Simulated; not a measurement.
Results of PBEsol (plane waves, PAW) for ScAlMgO4 (R3m, No. 160, 7 atoms in the cell; start mp-1221961).

The run printed, among other lines:

```
Crystal: 7 atoms, lattice volume = 75.211 Å³
Basis set: ecut = 520 eV, 1993 PW (Γ), FFT grids on a1−a3, a2−a3, a3, exchange–correlation on 50×50×128 points (8 copies of the dense FFT grid, shifted against one another)
Bands: 31, of which v1, the nominal top of the filled ones, is band 24 counted from 1 (23 counted from 0)
Symmetry: 6 space group operations
Space group: R3m (ITA 160), of the structure as read, at distance tolerance 4.2e-5 Å
k-points: 189 of 1728 (time reversal used)
Functional: x = pbesol(κ = 0.804, μ = 0.12345679012345678), c = pbesol(β = 0.046)
SCF iter   1: F=—  HF=-6803.264065 eV  |F-HF|=—  |Δ(HF+E_count)|=         —  Δρ=1.43e-2  dr2=1.31e-1
SCF iter   2: F=—  HF=-6803.229749 eV  |F-HF|=—  |Δ(HF+E_count)|=   3.43e-2  Δρ=3.33e-3  dr2=5.42e-3
  ...
SCF iter   9: F=—  HF=-6803.228770 eV  |F-HF|=—  |Δ(HF+E_count)|=   1.45e-8  Δρ=3.25e-6  dr2=6.66e-9
SCF iter  10: F=-6803.228770 eV  HF=-6803.228770 eV  |F-HF|=5.09e-11  |Δ(HF+E_count)|=  5.70e-10  Δρ=9.56e-7  dr2=5.32e-10
SCF 1 converged in 10 iterations: F = -6803.228770 eV  dr2 = 5.32e-10
SCF converged after 10 iterations
Free energy (F): -6803.228770 eV
Internal energy: -6803.228770 eV  (E = F + TS)
E sigma→0 (E₀):  -6803.228770 eV
Fermi energy:    9.265929 eV
--- Forces (eV/Å), atoms counted from 1 ---
  atom   1  Mg     0.00000000     0.00000000     0.00129590
  atom   2  Sc     0.00000000    -0.00000000     0.00034331
  atom   3  Al     0.00000000    -0.00000000    -0.00143679
  atom   4  O      0.00000000     0.00000000     0.00094626
  atom   5  O      0.00000000     0.00000000     0.00021318
  atom   6  O      0.00000000    -0.00000000    -0.00225660
  atom   7  O      0.00000000     0.00000000     0.00088163
--- Stress (GPa, compression-positive) ---
       -0.000568       0.000000       0.000000
        0.000000      -0.000568      -0.000000
        0.000000      -0.000000      -0.002399
  P = ⅓ Tr σ = -0.0012 GPa (-0.012 kbar)
```

### Question
Write an input file that could have produced this run (the log leaves some choices open).

### Answer
Several could match; the one computed here: 
Input:
```yaml
crystal:
  lattice:
    - [1.6197586095, 0.9351680692, 8.2754767206]
    - [-1.6197586095, 0.9351680692, 8.2754767206]
    - [0.0, -1.8703361384, 8.2754767206]
  atoms:
    - { symbol: Mg, position: [0.2173793649, 0.2173793649, 0.2173793649] }
    - { symbol: Sc, position: [0.0046654376, 0.0046654376, 0.0046654376] }
    - { symbol: Al, position: [0.7866254623, 0.7866254623, 0.7866254623] }
    - { symbol: O, position: [0.1205819748, 0.1205819748, 0.1205819748] }
    - { symbol: O, position: [0.8618945606, 0.8618945606, 0.8618945606] }
    - { symbol: O, position: [0.2971426755, 0.2971426755, 0.2971426755] }
    - { symbol: O, position: [0.7120015244, 0.7120015244, 0.7120015244] }
basis:
  ecutwfc: 520
  ecutrho_ratio: 4
  xc_grid: 2
kpoints:
  mp_grid: { grid: [12, 12, 12] }
  band_path:
    path:
      - [0.0, 0.0, 0.0]
      - [-0.166667, -0.166667, -0.166667]
      - [-0.333333, -0.333333, -0.333333]
      - [-0.5, -0.5, -0.5]
      - [-0.5, -0.475014, -0.524986]
      - [-0.5, -0.450028, -0.549972]
      - [-0.5, -0.425042, -0.574958]
      - [-0.5, -0.400055, -0.599945]
      - [-0.5, -0.375069, -0.624931]
      - [-0.5, -0.350083, -0.649917]
      - [-0.5, -0.325097, -0.674903]
      - [-0.5, -0.300111, -0.699889]
      - [-0.5, -0.275125, -0.724875]
      - [-0.5, -0.250138, -0.749862]
      - [-0.5, -0.225152, -0.774848]
      - [-0.5, -0.200166, -0.799834]
      - [-0.5, -0.17518, -0.82482]
      - [-0.17518, 0.17518, -0.5]
      - [-0.145983, 0.145983, -0.5]
      - [-0.116787, 0.116787, -0.5]
      - [-0.08759, 0.08759, -0.5]
      - [-0.058393, 0.058393, -0.5]
      - [-0.029197, 0.029197, -0.5]
      - [0.0, 0.0, -0.5]
      - [0.0, 0.0, -0.454545]
      - [0.0, 0.0, -0.409091]
      - [0.0, 0.0, -0.363636]
      - [0.0, 0.0, -0.318182]
      - [0.0, 0.0, -0.272727]
      - [0.0, 0.0, -0.227273]
      - [0.0, 0.0, -0.181818]
      - [0.0, 0.0, -0.136364]
      - [0.0, 0.0, -0.090909]
      - [0.0, 0.0, -0.045455]
      - [0.0, 0.025968, -0.025968]
      - [0.0, 0.051937, -0.051937]
      - [0.0, 0.077905, -0.077905]
      - [0.0, 0.103874, -0.103874]
      - [0.0, 0.129842, -0.129842]
      - [0.0, 0.155811, -0.155811]
      - [0.0, 0.181779, -0.181779]
      - [0.0, 0.207748, -0.207748]
      - [0.0, 0.233716, -0.233716]
      - [0.0, 0.259685, -0.259685]
      - [0.0, 0.285653, -0.285653]
      - [0.0, 0.311622, -0.311622]
      - [0.0, 0.33759, -0.33759]
      - [-0.33759, 0.0, -0.66241]
      - [-0.364658, 0.0, -0.635342]
      - [-0.391727, 0.0, -0.608273]
      - [-0.418795, 0.0, -0.581205]
      - [-0.445863, 0.0, -0.554137]
      - [-0.472932, 0.0, -0.527068]
      - [-0.5, 0.0, -0.5]
      - [-0.454545, 0.0, -0.454545]
      - [-0.409091, 0.0, -0.409091]
      - [-0.363636, 0.0, -0.363636]
      - [-0.318182, 0.0, -0.318182]
      - [-0.272727, 0.0, -0.272727]
      - [-0.227273, 0.0, -0.227273]
      - [-0.181818, 0.0, -0.181818]
      - [-0.136364, 0.0, -0.136364]
      - [-0.090909, 0.0, -0.090909]
      - [-0.045455, 0.0, -0.045455]
    npoints: 1
hamiltonian:
  xc: pbesol
  dispersion: none
  pseudopotentials: { kind: paw }
scf:
  occupations: { method: fermi_dirac, width: 0.01 }
  convergence: { dr2_threshold: 0.0000000007 }
output:
  forces: true
  stress: true
  eigenvalues: true
  write_bands: true
```

The PAW data were made under PBE.

A start named mp-… is a Materials Project structure, which need not be a measured phase.
